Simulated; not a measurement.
Band offsets of HgSe less HgS at a (110) junction, both in the zinc blende type (HgS held in this type, which need not be the stable form) on the lattice of HgS, plain interfaces, from a 7/7 superlattice relaxed at PBE. Every level ran on that geometry; hybrids on coarser meshes.

Methods: PBE (plane waves to 420 eV, PAW); HSE06 (plane waves to 420 eV, PAW); HSE06 with spin-orbit coupling (plane waves to 420 eV, PAW). Geometries and values that name no level are of the first. Values not marked SOC have no spin–orbit coupling. Its k-point mesh 7×5×1, Fermi–Dirac width 0.01 eV. HSE06 ran on meshes of its own (5×4×5, 4×3×1, 4×3×4); its edges and gaps are taken over the mesh and over extra points off it, mostly where PBE has its edges.

```json
[
 {"level": "HSE06", "valence offset (eV)": "+0.29", "conduction offset (eV)": "–", "alignment": "–"},
 {"level": "HSE06+SOC", "valence offset (eV)": "+0.38", "conduction offset (eV)": "+0.16", "alignment": "type III"}
]
```

**Question.** Why is there no PBE row?

**Answer.** PBE closes the gap, or all but closes it, in a layer or in the superlattice, so band counts don't tell its edges and its line-up can't be trusted.
